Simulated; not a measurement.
The reference is CdS in the wurtzite structure (space group P6_3mc, No. 186; a = 4.196 Å, c = 6.830 Å).

The other end (x = 1) is ZnS in the wurtzite structure (space group P6_3mc, No. 186): 20.18 Å³/atom, gap 2.08 eV.

The values are results of PBE, spin-orbit coupling left out, not measurements.

For the base:

The valence-band top at Γ comes out as 0.00, 0.00, -0.04 eV and the band gap is 1.11 eV. The gap character is direct at Γ.

It is then changed as follows: Zn replaces 50.0 % of the Cd, ordered in a cell of 12 atoms (starting symmetry Cm) and fully relaxed.

Tabulated Pauling electronegativity and covalent radius: Cd 1.69, 1.44 Å; Zn 1.65, 1.22 Å.

Starting cell:

```
CELL_PARAMETERS angstrom
      4.03268     0.00000     0.00000
     -2.01634    -3.49241     6.56343
      0.00000    -6.98481    -6.56343
ATOMIC_POSITIONS crystal
  Cd 0.22194 0.44389 0.44472
  Zn 0.55528 0.11056 0.11139
  Cd 0.88861 0.77722 0.77806
  Cd 0.61083 0.22167 0.72250
  Zn 0.94417 0.88833 0.38917
  Zn 0.27750 0.55500 0.05583
  S  0.01410 0.02820 0.65257
  S  0.34743 0.69487 0.31923
  S  0.68077 0.36153 0.98590
  S  0.73632 0.47264 0.59701
  S  0.06966 0.13931 0.26368
  S  0.40299 0.80598 0.93034
```

Problem. What does the calculation give for the mean first-shell distances, valence-band top at Γ, mixing energy, band gap and gap character after the change?

Solution. The mean first-shell distances comes out as Cd–S 2.538 Å (shortest bond in the end compound 2.565 Å), Zn–S 2.393 Å (shortest bond in the end compound 2.357 Å); the valence-band top at Γ (three highest levels, from the VBM) goes from 0.00, 0.00, -0.04 eV to 0.00, -0.05, -0.12 eV; the mixing energy is +23 meV/atom; the band gap increases by 0.29 eV to 1.40 eV; the gap character (in this cell's own zone, which can be folded) stays direct at Γ.

Each cell is one ordered arrangement of few atoms, which overstates ordering effects compared with a random alloy. No phonon test of stability was made. k-point labels follow each cell's own Brillouin zone.
